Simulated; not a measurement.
We look at the energy of the reaction as written. Reaction: 4 cell B + 2 As (R-3m) → cell A + 2 Si (diamond). Negative: the products are lower in energy.

Cell A: a periodic stack of composition Ni16Si94As2, 3.20 g/cm³, strained in plane, with a, b and their angle held at those of Si (diamond, Fd-3m); spin state with PBE: no moments, k-point mesh 3×3×1.
```xyz
112
Lattice="7.6671 0.0000 -0.0002 -3.8335 6.6399 0.0002 1.9159 -1.1062 37.9657" Properties=species:S:1:pos:R:3 pbc="T T T"
Si     3.8326     0.0005    37.3052
Ni     0.0055     0.0056     0.1072
Si    -0.0086     2.2182     0.7040
Si     3.8391    -0.0032     2.3749
Ni    -0.0044     2.2158     3.1229
Si     1.9168     1.1066     3.8196
Si    -0.0002     2.2134     5.4476
Ni     1.9209     1.1042     6.1443
Si     3.8338    -0.0002     6.8863
Si     1.9251     1.1018     8.5632
Ni     3.8355    -0.0011     9.1551
Si    -0.0001     2.2134     9.9277
As     0.0030     2.2116    12.3166
Si     1.9755     1.0727    13.1131
Si     1.9123     1.1092    15.4489
Si     3.8345    -0.0005    16.2032
Si     3.8340    -0.0003    18.5522
Si     0.0005     2.2130    19.3258
Si    -0.0002     2.2134    21.6717
Si     1.9167     1.1067    22.4448
Si     1.9158     1.1072    24.7881
Si     3.8327     0.0005    25.5611
Si     3.8320     0.0009    27.9070
Si    -0.0015     2.2142    28.6807
Si    -0.0020     2.2144    31.0296
Si     1.9202     1.1047    31.7840
Si     1.8570     1.1412    34.1198
As     3.8295     0.0023    34.9163
Si     1.9128     3.3192    37.2705
Ni    -1.9190     3.3212     0.1120
Si    -1.9173     5.5271     0.7032
Si     1.9184     3.3127     2.3747
Ni    -1.9122     5.5321     3.1173
Si     0.0064     4.4296     3.8229
Si    -1.9234     5.5304     5.4444
Ni    -0.0048     4.4278     6.1500
Si     1.9094     3.3179     6.8925
Si     0.0003     4.4328     8.5641
Ni     1.9111     3.3144     9.1600
Si    -1.9139     5.5345     9.9625
Si    -1.9290     5.5239    12.2803
Si     0.0029     4.4906    13.1112
Si     0.0015     4.4207    15.4478
Si     1.9226     3.3225    16.2139
Si     1.9180     3.3202    18.5564
Si    -1.9165     5.5327    19.3287
Si    -1.9165     5.5334    21.6723
Si    -0.0003     4.4269    22.4450
Si    -0.0008     4.4269    24.7880
Si     1.9155     3.3204    25.5607
Si     1.9154     3.3211    27.9043
Si    -1.9191     5.5336    28.6766
Si    -1.9237     5.5313    31.0191
Si    -0.0026     4.4331    31.7853
Si    -0.0039     4.3632    34.1219
Si     1.9279     3.3299    34.9527
Si     7.6657     0.0038    37.2703
Ni     3.8270     0.0038     0.1081
Si     3.8386     2.2168     0.7030
Si     7.6742     0.0022     2.3745
Ni     3.8368     2.2099     3.1172
Si     5.7509     1.0996     3.8228
Si     3.8327     2.2204     5.4442
Ni     5.7468     1.1102     6.1498
Si     7.6652     0.0074     6.8923
Si     5.7451     1.1033     8.5639
Ni     7.6690     0.0077     9.1598
Si     3.8338     2.2101     9.9624
Si     3.8355     2.2285    12.2802
Si     5.6963     1.0722    13.1110
Si     5.7562     1.1083    15.4476
Si     7.6678    -0.0063    16.2138
Si     7.6675    -0.0012    18.5563
Si     3.8342     2.2133    19.3285
Si     3.8335     2.2130    21.6721
Si     5.7499     1.1068    22.4449
Si     5.7497     1.1071    24.7878
Si     7.6661     0.0009    25.5606
Si     7.6654     0.0006    27.9041
Si     3.8321     2.2151    28.6764
Si     3.8317     2.2202    31.0189
Si     5.7434     1.1056    31.7851
Si     5.8033     1.1417    34.1217
Si     7.6640    -0.0146    34.9525
Si     5.7494     3.3205    37.2754
Ni     1.9146     3.3124     0.1072
Si     1.9160     5.5337     0.6851
Si     5.7498     3.3202     2.3806
Ni     1.9293     5.5260     3.1052
Si     3.8398     4.4230     3.8265
Si     1.9103     5.5370     5.4406
Ni     3.8208     4.4339     6.1619
Si     5.7445     3.3233     6.8920
Si     3.8341     4.4263     8.5820
Ni     5.7567     3.3163     9.1589
Si     1.9166     5.5333     9.9575
Si     1.9346     5.5230    12.2769
Si     3.8361     4.4251    13.0810
Si     3.8343     4.4262    15.4242
Si     5.7466     3.3221    16.2122
Si     5.7502     3.3200    18.5553
Si     1.9174     5.5329    19.3289
Si     1.9162     5.5336    21.6726
Si     3.8333     4.4267    22.4439
Si     3.8327     4.4271    24.7889
Si     5.7498     3.3202    25.5603
Si     5.7486     3.3209    27.9039
Si     1.9158     5.5338    28.6775
Si     1.9194     5.5317    31.0207
Si     3.8317     4.4276    31.8086
Si     3.8300     4.4286    34.1519
Si     5.7315     3.3308    34.9559
```

Cell B: a periodic stack of composition Ni4Si24, 3.12 g/cm³, strained in plane, with a, b and their angle held at those of Si (diamond, Fd-3m); spin state with PBE: no moments, k-point mesh 9×9×1.
```yaml
crystal:
  lattice:
    - [3.83354, 0.00000, 0.00013]
    - [-1.91677, 3.31994, -0.00013]
    - [1.91810, -1.10741, 38.01099]
  atoms:
    - { symbol: Si, position: [0.67281, 0.32719, 0.98141] }
    - { symbol: Ni, position: [0.99905, 0.00095, 0.00269] }
    - { symbol: Si, position: [0.32708, 0.67292, 0.01860] }
    - { symbol: Si, position: [0.97940, 0.02060, 0.06176] }
    - { symbol: Ni, position: [0.30605, 0.69395, 0.08183] }
    - { symbol: Si, position: [0.63292, 0.36708, 0.10120] }
    - { symbol: Si, position: [0.28571, 0.71429, 0.14289] }
    - { symbol: Ni, position: [0.61259, 0.38741, 0.16226] }
    - { symbol: Si, position: [0.93924, 0.06076, 0.18234] }
    - { symbol: Si, position: [0.59156, 0.40844, 0.22549] }
    - { symbol: Ni, position: [0.91959, 0.08041, 0.24140] }
    - { symbol: Si, position: [0.24583, 0.75417, 0.26268] }
    - { symbol: Si, position: [0.22554, 0.77446, 0.32396] }
    - { symbol: Si, position: [0.55214, 0.44786, 0.34412] }
    - { symbol: Si, position: [0.53148, 0.46852, 0.40596] }
    - { symbol: Si, position: [0.85796, 0.14204, 0.42648] }
    - { symbol: Si, position: [0.83732, 0.16268, 0.48827] }
    - { symbol: Si, position: [0.16380, 0.83620, 0.50882] }
    - { symbol: Si, position: [0.14316, 0.85684, 0.57060] }
    - { symbol: Si, position: [0.46963, 0.53037, 0.59116] }
    - { symbol: Si, position: [0.44900, 0.55100, 0.65293] }
    - { symbol: Si, position: [0.77547, 0.22453, 0.67349] }
    - { symbol: Si, position: [0.75484, 0.24516, 0.73527] }
    - { symbol: Si, position: [0.08132, 0.91868, 0.75582] }
    - { symbol: Si, position: [0.06068, 0.93932, 0.81761] }
    - { symbol: Si, position: [0.38716, 0.61284, 0.83813] }
    - { symbol: Si, position: [0.36650, 0.63350, 0.89997] }
    - { symbol: Si, position: [0.69310, 0.30690, 0.92014] }
```

Reference: Si (diamond, Fd-3m), 2 atoms in the cell, the relaxed perfect crystal repeated, atoms not moved again, k-point mesh 9×9×9 on the run's own vectors.

Reference: As (R-3m), 2 atoms in the cell, k-point mesh 12×12×12 on the run's own vectors. Conventional cell: a = b = 3.784 Å, c = 10.104 Å, α = β = 90.00°, γ = 120.00°.

Computed with an electronic-structure code (plane waves, PAW), the program's default PAW set, cutoff 420 eV, 500 eV for r2SCAN. The structures are at rest with PBE+D3(BJ), within the held lattices; other levels are single points on them. Neutral cells; Fermi-Dirac smearing of at most 0.05 eV in the solids, energies taken to zero width. The lattices are those relaxed with PBE+D3(BJ) or held as stated, so at other levels the solids can be strained, which adds to the spread. Larger cells are relaxed from a start prepared with the learned potential CHGNet, on a coarser mesh till forces fall under 0.03 eV/Å, which some starts already meet. A dispersion term (D3(BJ), or D4 for r2SCAN) was computed beside these levels and is taken off wherever the name lacks it. The PAW files were made for PBE and serve at the other functionals too. Space groups of crystals are read within 0.01 Å. No zero-point or thermal terms. No structure search was made; lower ones may exist. Values are for these cell sizes. The cells' k-point meshes differ in density, so the last digit is unsettled. Cell B has symmetry R-3m within 0.02 Å and got no random move, so less symmetric positions, which may lie lower, weren't tried.

### Question
Give the value at the level r2SCAN+D4.

### Answer
0.19 eV, for 4 cell B + 2 As (R-3m) → cell A + 2 Si (diamond).

### Question
How does the value move with the functional?

### Answer
| Level | value (eV) | less r2SCAN+D4 |
|---|---|---|
| PBE | 0.58 | 0.39 |
| PBE+D3(BJ) | 0.49 | 0.30 |
| r2SCAN | 0.23 | 0.04 |

The levels shown span 0.39 eV, from r2SCAN+D4 (0.19) to PBE (0.58).

The program is a quantum-chemistry and plane-wave code.
